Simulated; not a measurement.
Consider SnTe in the rock salt structure (space group Fm-3m, No. 225; a = 6.371 Å). Axes: x, y, z lie along the cube axes.

Modification: a pure shear with ε_xz = ε_zx = 0.0039, atoms relaxed at fixed cell.

Levels (PAW, earlier PAW set): r2SCAN (500 eV, no SOC); HSE06+SOC (420 eV, noncollinear with spin-orbit coupling).

The geometry is relaxed with r2SCAN.

```
Quantity           Value
---------------  -------
r2SCAN band gap  0.08 eV
```

**Question.** How does going to HSE06+SOC change the band gap?

**Answer.** The band gap changes from 0.08 eV to zero: in the sheared cell, the highest filled and lowest empty levels lie at different k-points and overlap by about 0.04 eV.

Single points use the geometry relaxed with r2SCAN. The hybrid run used a 6×6×6 k-mesh, which is coarse for so small an overlap, so a very small gap at this level isn't ruled out. The spin-orbit shifts are approximate. With Te present, leaving out spin-orbit coupling can change the band edges. The cells carry an imposed strain or load. No phonon test of stability was made. A zero or small gap of SnTe can be the functional's error rather than a property of the material.
